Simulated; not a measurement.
Consider an 8-atom supercell of C in the graphite type structure (space group P6_3/mmc, No. 194; a = 2.4554 Å, c = 6.6706 Å; layered, stacked along the Cartesian z axis) at its relaxed geometry.

Computed with r2SCAN+rVV10, PAW, 500 eV (no spin-orbit coupling).

One neutral defect a cell, atoms relaxed at fixed cell.

One change was made to it. Results:

The pressure goes from zero to -3.1 GPa; the largest displacement of a host atom from its site in the perfect cell comes out as 1.58 Å.

Problem. What was done to the base?
(A) C vacancy
(B) Li interstitial (started 1.86 Å from the nearest host atom)
(C) Li interstitial (started 1.80 Å from the nearest host atom)
(D) As on a C site, symmetric start

Solution. A, C vacancy. The layers also slid against each other as the atoms relaxed, so the displacement is not only local relaxation around the vacancy. For comparison, the pressure in the other runs: Li interstitial (started 1.86 Å from the nearest host atom) gives 8.9 GPa; As on a C site, symmetric start gives 81.6 GPa; Li interstitial (started 1.80 Å from the nearest host atom) gives 8.8 GPa.

In so small a cell the defect repeats every few ångströms: this is an ordered compound, not a dilute defect. The mesh was chosen for an insulator and is coarse for the gapless case. Defects with a symmetric start kept the site's symmetry and may sit on a saddle; the others started slightly shaken. The final runs are not spin-polarised.
